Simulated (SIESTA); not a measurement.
A self-consistent single point of Zn (P-3m1, 2 atoms in the cell) with SIESTA.

Method: GGA PBE, numerical atomic orbitals TZP, PseudoDojo PBE standard norm-conserving potentials (rewritten from UPF to PSML) (SIESTA).

```xyz
2
Lattice="1.3366 -2.3151 0.0000 1.3366 2.3151 0.0000 0.0000 0.0000 4.9748" Properties=species:S:1:pos:R:3 pbc="T T T"
Zn     1.3366     0.7717     1.2937
Zn     1.3366    -0.7717     3.7311
```

Reference input (self-consistent single point, DFT, GGA PBE, numerical atomic orbitals TZP, PseudoDojo PBE standard norm-conserving potentials (rewritten from UPF to PSML)): XC.functional = GGA; XC.authors = PBE; potentials = PseudoDojo PBE standard; PAO.BasisSize = TZP; PAO.EnergyShift = 0.01 Ry; MeshCutoff = 300 Ry; kgrid.MonkhorstPack = 8 8 4; OccupationFunction = MP; OccupationMPOrder = 0; ElectronicTemperature = 100 meV; MaxSCFIterations = 150; SCF.Mixer.Method = Broyden. This run's input differs from it in these lines:

```diff
@@ -27,5 +27,5 @@
 %block kgrid.MonkhorstPack
-    8   0   0  0.0
-    0   8   0  0.0
-    0   0   4  0.0
+   33   0   0  0.0
+    0  33   0  0.0
+    0   0  16  0.0
 %endblock kgrid.MonkhorstPack
@@ -33,3 +33,3 @@
 OccupationMPOrder            0
-ElectronicTemperature        100.0 meV
+ElectronicTemperature        20.0 meV
```

Output (repeated stretches shortened):

```
        iscf     Eharris(eV)        E_KS(eV)     FreeEng(eV)     dDmax    Ef(eV) dHmax(eV)
   scf:    1   -11332.747510   -11356.186563   -11356.186667  1.923495  2.713418 23.742400
   scf:    2   -11379.846129   -11369.664143   -11369.664207  0.910117  1.637206 10.876423
   scf:    3   -11374.308101   -11372.576725   -11372.576837  0.381597  1.035210  1.980473
   scf:    4   -11372.573846   -11372.622268   -11372.622386  0.114139  0.780475  0.855266
   scf:    5   -11372.661002   -11372.643629   -11372.643736  0.018489  0.668375  0.447970
   [... 4 lines left out ...]
   scf:   10   -11372.649403   -11372.649403   -11372.649505  0.000033  0.655427  0.001708
   scf:   11   -11372.649403   -11372.649403   -11372.649505  0.000026  0.655374  0.001307
   scf:   12   -11372.649403   -11372.649403   -11372.649505  0.000020  0.655390  0.001001
   scf:   13   -11372.649403   -11372.649403   -11372.649505  0.000014  0.655383  0.000769
SCF Convergence by DM+H criterion
max |DM_out - DM_in|         :     0.0000144821
max |H_out - H_in|      (eV) :     0.0007691857
SCF cycle converged after 13 iterations

Using DM_out to compute the final energy and forces

siesta: E_KS(eV) =           -11372.6494

siesta: E_KS - E_eggbox =    -11372.6494

siesta: Atomic forces (eV/Ang):
     1    0.000000    0.000021   -0.037028
     2   -0.000000   -0.000014    0.048836
   Tot   -0.000000    0.000007    0.011808
   Max    0.048836
   Res    0.025020    sqrt( Sum f_i^2 / 3N )
   Max    0.048836    constrained

Stress tensor Voigt[x,y,z,yz,xz,xy] (kbar):      185.36      184.82      213.41        0.00        0.00       -0.00
(Free)E + p*V (eV/cell)   -11376.3878
Target enthalpy (eV/cell)   -11372.6495

siesta: Program's energy decomposition (eV):
siesta: FreeEng =    -11372.649505

   [... lines left out ...]
siesta: Cell volume =         30.789125 Ang**3
siesta:        -194.52954596       -196.34509960  kBar
   [... lines left out ...]
   2 20.000   2.003   1.646  -0.760   0.213   2.010   2.004   2.010   0.395
              0.312   0.395   1.789   1.867   1.813   1.867   1.789   0.035

              0.051   0.042   0.051   0.035   0.121   0.047   0.097   0.047

              0.121

mulliken: Qtot =       40.000

Mulliken Atomic Populations:
Atom #   charge [q] valence [e]  Species
     1    -0.000044   20.000044  Zn
     2     0.000044   19.999956  Zn
 Total    -0.000000
```

The run converged in 13 iterations. Against the reference run the free energy falls by 14.8 meV/atom, the pressure goes from -18.96 to -19.45 GPa and the largest force hardly changes (0.048 to 0.049 eV/Å).

The starting cell has typed, rounded lattice constants, without a prior relaxation at this level. Its lattice was rescaled by up to half a per cent. One atom was moved a little off its site on purpose. Values carry the incompleteness of an atom-centred basis. The cell is close to zinc's measured lattice constants, so the pressure of about -19 GPa is mostly an artefact of this basis and potential set-up, which would shrink the cell far too much, and not a property of zinc.

Cost on one core of a shared machine: roughly 6 min.
